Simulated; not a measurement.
Al on the Si site (Al_Si) in alpha quartz (start: the Si site; 243-site cell, Γ-point sampling). All values below come from PBE, PAW (plane waves to 420 eV). Total energies of the localised charge states, counted from that of charge 0, and their image corrections (point charge with alignment); the host's valence-band maximum lies at 1.990 eV on the cells' energy zero and its gap is 5.68 eV.

```tsv
charge	moment (μB)	E − E(first) (eV)	correction (eV)
0	1.0	0.000	0.000
−1	not spin-polarised	2.445	0.290
```

Problem. Derive the transition levels above the valence-band maximum and say which of them are thermodynamic.

Solution. A level is the Fermi energy at which two charges have equal formation energy: ε(q/q′) = [E(q′) + corr(q′) − E(q) − corr(q)] / (q − q′) − E_VBM.
ε(0/−1) = [(2.445 + 0.290) − (0.000 + 0.000)] / 1 − 1.990 = 0.75 eV
Thermodynamic levels at least 0.1 eV inside the gap: (0/−1) at 0.75 eV. They hold to tenths of an eV in this cell. Charges with a result: +1, 0, −1. Others weren't obtained, and one of them could lie lower, also by skipping a charge. At charge +1 the carrier sat in host band states, shallow at most. Flagged in the runs: a host whose relaxation on this sampling wasn't shown to rest, a strain field that reaches the edge of the cell, zone-centre sampling.
